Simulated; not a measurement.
A structure of hcp Mg (0 0 1) on cubic SrTiO3 (1 1 1) (film strained to the substrate, started from cuts of the bulks and a machine-learned relaxation; slabs Sr6O18Ti5 and Mg12, which can lie off the formulas) off equilibrium:

```
CELL_PARAMETERS angstrom
      5.56747     0.00000    -0.05534
      2.78373     4.82157     0.00341
     -1.19704     1.77555    23.22152
ATOMIC_POSITIONS crystal
  Sr 0.59884 0.76214 0.05517
  O  0.06726 0.26066 0.03440
  O  0.06127 0.77965 0.03893
  O  0.58355 0.26700 0.04119
  Sr 0.30304 0.39603 0.14149
  Ti 0.94485 0.08244 0.09082
  O  0.80782 0.89513 0.14400
  O  0.80518 0.39973 0.14015
  O  0.30397 0.90366 0.13881
  Sr 0.01342 0.02379 0.23828
  Ti 0.66023 0.70770 0.19248
  O  0.49405 0.52563 0.23540
  O  0.51204 0.01734 0.24143
  O  0.00648 0.51076 0.24213
  Sr 0.73006 0.65238 0.34165
  Ti 0.37323 0.33611 0.28924
  O  0.24979 0.14354 0.34182
  O  0.22098 0.65588 0.33732
  O  0.73386 0.17022 0.33491
  Sr 0.44300 0.28380 0.43553
  Ti 0.08591 0.96652 0.38628
  O  0.90151 0.81383 0.43540
  O  0.94446 0.28367 0.43666
  O  0.43267 0.75950 0.43899
  Sr 0.15462 0.91818 0.51976
  Ti 0.81666 0.58246 0.49036
  O  0.72893 0.35662 0.54706
  O  0.64191 0.87021 0.54630
  O  0.17485 0.43661 0.52844
  Mg 0.69817 0.09427 0.60239
  Mg 0.15652 0.42154 0.61402
  Mg 0.61665 0.62413 0.61404
  Mg 0.22171 0.01220 0.71865
  Mg 0.56399 0.32948 0.72333
  Mg 0.90369 0.68425 0.72423
  Mg 0.94230 0.95935 0.83943
  Mg 0.28028 0.31173 0.83380
  Mg 0.62874 0.61154 0.82354
  Mg 0.43575 0.86639 0.92340
  Mg 0.86268 0.13367 0.97457
  Mg 0.22262 0.45698 0.98948
```

Computed with PBE (plane waves to 420 eV, PAW). No spin–orbit coupling; the runs are not spin-polarised. Its k-point mesh 6×6×1, Fermi–Dirac width 0.05 eV.

Task: What forces act on the atoms (eV/Å, in the order given), and what is the pressure?

Result: 
| atom | Fx | Fy | Fz |
|---|---|---|---|
| Sr1 | 0.045 | -0.008 | 0.230 |
| O2 | -0.208 | -0.024 | -0.105 |
| O3 | -0.028 | 0.263 | -0.043 |
| O4 | 0.198 | -0.120 | -0.139 |
| Sr5 | 0.005 | -0.012 | -0.214 |
| Ti6 | 0.018 | -0.064 | -0.408 |
| O7 | -0.076 | -0.031 | 0.113 |
| O8 | -0.033 | 0.071 | 0.148 |
| O9 | 0.044 | -0.034 | 0.105 |
| Sr10 | 0.018 | 0.002 | 0.003 |
| Ti11 | 0.023 | -0.025 | 0.055 |
| O12 | 0.004 | 0.049 | 0.043 |
| O13 | -0.004 | -0.011 | -0.003 |
| O14 | -0.063 | 0.032 | 0.034 |
| Sr15 | -0.016 | 0.009 | -0.158 |
| Ti16 | 0.044 | -0.021 | -0.231 |
| O17 | -0.120 | -0.072 | 0.174 |
| O18 | -0.043 | 0.133 | 0.200 |
| O19 | 0.066 | -0.035 | 0.095 |
| Sr20 | -0.026 | -0.020 | 0.143 |
| Ti21 | 0.060 | -0.070 | -0.387 |
| O22 | -0.010 | -0.089 | 0.104 |
| O23 | 0.029 | 0.067 | 0.089 |
| O24 | 0.013 | 0.030 | 0.007 |
| Sr25 | -0.024 | 0.024 | -0.213 |
| Ti26 | -0.070 | 0.087 | 0.171 |
| O27 | 0.399 | 0.205 | -0.016 |
| O28 | -0.055 | -0.498 | -0.157 |
| O29 | -0.253 | 0.195 | 0.105 |
| Mg30 | 0.333 | -0.277 | -0.034 |
| Mg31 | 0.183 | 0.050 | 0.035 |
| Mg32 | -0.448 | 0.270 | 0.075 |
| Mg33 | -0.016 | -0.049 | -0.319 |
| Mg34 | 0.014 | -0.015 | -0.201 |
| Mg35 | -0.017 | -0.025 | -0.200 |
| Mg36 | 0.003 | -0.041 | 0.154 |
| Mg37 | 0.035 | 0.024 | 0.118 |
| Mg38 | -0.001 | -0.054 | -0.055 |
| Mg39 | 0.023 | -0.015 | -0.422 |
| Mg40 | -0.051 | 0.038 | 0.372 |
| Mg41 | 0.005 | 0.061 | 0.728 |

Pressure: 1.12 GPa.
